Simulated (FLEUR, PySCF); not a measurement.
A FLEUR input for a self-consistent single point of Ca₂Ge (Fm-3m, 3 atoms in the cell) (DFT, LDA (Perdew-Zunger), all-electron FLAPW (FLEUR), scalar-relativistic valence):

Input of the input generator:

```
Ca2Ge crystal
&input film=f /
0.0000000000 0.7071067812 0.7071067812
0.7071067812 0.0000000000 0.7071067812
0.7071067812 0.7071067812 0.0000000000
9.7942515464
1.0 1.0 1.0

3
20 0.7500000000 0.7500000000 0.7500000000
20 0.2500000000 0.2500000000 0.2500000000
32 0.0000000000 0.0000000000 0.0000000000

&comp jspins=1 /
&exco xctyp='pz' /
&kpt div1=4 div2=4 div3=4 gamma=t /
&end /
```

```xml
<?xml version="1.0" encoding="UTF-8" standalone="no"?>
<fleurInput fleurInputVersion="0.39">
   <comment>
      Ca2Ge crystal                                                                                       
   </comment>
   <calculationSetup>
      <cutoffs Kmax="3.8" Gmax="13.3" GmaxXC="13.3" numbands="0"/>
      <scfLoop itmax="60" minDistance="0.00001" maxIterBroyd="40" imix="Anderson" alpha="0.05" precondParam="0.0" spinf="2.0"/>
      <coreElectrons ctail="T" frcor="F" kcrel="0" coretail_lmax="0"/>
      <xcFunctional name="pz" relativisticCorrections="F"/>
      <magnetism jspins="1"/>
      <soc l_soc="F" theta="0.0" phi="0.0" spav="F"/>
      <expertModes spex="0" secvar="F"/>
      <geometryOptimization l_f="T" forcealpha="1.0" forcemix="BFGS" epsdisp="0.00001" epsforce="0.00001"/>
      <ldaU l_linMix="F" mixParam="0.05" spinf="1.0"/>
   </calculationSetup>
   <cell>
      <bzIntegration valenceElectrons="34.0" mode="hist" fermiSmearingEnergy="0.0001">
         <kPointListSelection listName="default-1"/>
         <!-- k-points included here -->
         <xi:include xmlns:xi="http://www.w3.org/2001/XInclude" href="kpts.xml"> </xi:include>
      </bzIntegration>
      <!-- symmetry operations included here -->
      <xi:include xmlns:xi="http://www.w3.org/2001/XInclude" href="sym.xml"> </xi:include>
      <bulkLattice scale="1.0">
         <bravaisMatrix>
            <row-1>    0.0000000000000000     6.9255816852380265     6.9255816852380265</row-1>
            <row-2>    6.9255816852380265     0.0000000000000000     6.9255816852380265</row-2>
            <row-3>    6.9255816852380265     6.9255816852380265     0.0000000000000000</row-3>
         </bravaisMatrix>
      </bulkLattice>
   </cell>
   <atomSpecies>
      <species name="Calcium (Ca)" element="Ca" atomicNumber="20">
         <mtSphere radius="2.68" gridPoints="925" logIncrement="0.013"/>
         <atomicCutoffs lmax="10" lnonsphr="8"/>
         <electronConfig flipSpins="F">
            <coreConfig>(1s1/2) (2s1/2) (2p1/2) (2p3/2)</coreConfig>
            <valenceConfig>(3s1/2) (3p1/2) (3p3/2) (4s1/2)</valenceConfig>
         </electronConfig>
         <energyParameters s="4" p="4" d="3" f="4"/>
         <lo type="SCLO" l="0" n="3" eDeriv="0"/>
         <lo type="SCLO" l="1" n="3" eDeriv="0"/>
      </species>
      <species name="Germanium (Ge)" element="Ge" atomicNumber="32">
         <mtSphere radius="2.68" gridPoints="925" logIncrement="0.014"/>
         <atomicCutoffs lmax="10" lnonsphr="8"/>
         <electronConfig flipSpins="F">
            <coreConfig>(1s1/2) (2s1/2) (2p1/2) (2p3/2) (3s1/2) (3p1/2) (3p3/2)</coreConfig>
            <valenceConfig>(4s1/2) (3d3/2) (3d5/2) (4p1/2) (4p3/2)</valenceConfig>
            <stateOccupation state="(4p1/2)" spinUp="0.3333333333333" spinDown="0.3333333333333"/>
            <stateOccupation state="(4p3/2)" spinUp="0.6666666666667" spinDown="0.6666666666667"/>
         </electronConfig>
         <energyParameters s="4" p="4" d="3" f="4"/>
         <lo type="HELO" l="2" n="4" eDeriv="0"/>
      </species>
   </atomSpecies>
   <atomGroups>
      <atomGroup species="Calcium (Ca)">
         <relPos label="                   1">-1.000/4.000 -1.000/4.000 -1.000/4.000</relPos>
         <relPos label="                   2">1.000/4.000 1.000/4.000 1.000/4.000</relPos>
         <force calculate="T" relaxXYZ="TTT"/>
      </atomGroup>
      <atomGroup species="Germanium (Ge)">
         <relPos label="                   3">.0000000000 .0000000000 .0000000000</relPos>
         <force calculate="T" relaxXYZ="TTT"/>
      </atomGroup>
   </atomGroups>
   <output dos="F" band="F" slice="F">
      <checks vchk="F" cdinf="F"/>
      <bandDOS minEnergy="-.5*Htr" maxEnergy="0.5*Htr" sigma="0.015" storeEVData="T"/>
      <vacuumDOS vacdos="F" integ="F" star="F" nstars="0" locx1="0.0" locy1="0.0" locx2="0.0" locy2="0.0" nstm="0" tworkf="0.0"/>
      <unfoldingBand unfoldBand="F" supercellX="1" supercellY="1" supercellZ="1"/>
      <plotting iplot="0" polar="F">
         <plot TwoD="T" vec1="  1.0  0.0  0.0" vec2="  0.0  1.0  0.0" vec3="  0.0  0.0  1.0" zero="  0.0  0.0  0.0" file="plot"/>
      </plotting>
      <chargeDensitySlicing numkpt="0" minEigenval="0.0" maxEigenval="0.0" nnne="0" pallst="F"/>
      <specialOutput eonly="F"/>
      <magneticCircularDichroism mcd="F" energyLo="-10.0" energyUp="0.0"/>
   </output>
  <!-- We include the file relax.xml here to enable relaxations (see documentation) -->
  <xi:include xmlns:xi="http://www.w3.org/2001/XInclude" href="relax.xml"> <xi:fallback/> </xi:include>
</fleurInput>
```

Task: Translate this input to PySCF.

Result: One input that does it (others would too):

```python
import numpy as np
from pyscf.pbc import gto, scf, dft

cell = gto.Cell()
cell.build(
    a=np.array([[0, 3.66486, 3.66486],
              [3.66486, 0, 3.66486],
              [3.66486, 3.66486, 0]]),
    atom='''
Ca        5.49729        5.49729        5.49729
Ca        1.83243        1.83243        1.83243
Ge              0              0              0
''',
    unit='Angstrom',
    basis='gth-dzvp-molopt-sr',
    pseudo='gth-pade',
    ke_cutoff=110,
    precision=1e-06,
    max_memory=2000,
    verbose=4,
)

kpts = cell.make_kpts([4, 4, 4])
kmf = dft.KRKS(cell, kpts).multigrid_numint()
kmf.xc = 'LDA,PW'
kmf.conv_tol = 1e-07
kmf.max_cycle = 50
kmf.kernel()

res = dict(e_tot=kmf.e_tot, converged=kmf.converged, nao=cell.nao, mesh=cell.mesh, nelectron=cell.nelectron)
np.savez('results.npz', **res)
eps, occ = np.array(kmf.mo_energy), np.array(kmf.mo_occ)
nk = len(kmf.kpts)
res.update(mo_energy=eps, mo_occ=occ)
print('electrons per cell = %.6f' % (occ.sum() / nk))
full = 1.0
print('highest filled level = %.6f Ha, lowest empty level = %.6f Ha' % (eps[occ > full].max(), eps[occ <= full].min()))
np.savez('results.npz', **res)
```

Basis settings and potentials, where a program has them, do not carry over. This input uses DFT LDA, Gaussian basis gth-dzvp-molopt-sr, GTH pseudopotentials gth-pade, FFT density fitting with multigrid. LDA parametrisations can differ slightly between programs. Both were run: gap on the mesh 0.616 eV in FLEUR and 0.598 in PySCF.

On FLEUR: the starting cell comes from a database of computed structures (which also holds hypothetical and non-ambient phases and stackings), without a prior relaxation at this level. Its lattice was rescaled by a random factor within 2.5 % of one. Values depend on the basis (sphere radii, cutoffs, local orbitals), which need not be converged.

On PySCF: the starting cell comes from a database of computed structures (which also holds hypothetical and non-ambient phases and stackings), without a prior relaxation at this level. Its lattice was rescaled by a random factor within 2.5 % of one. Values carry the incompleteness of an atom-centred basis.
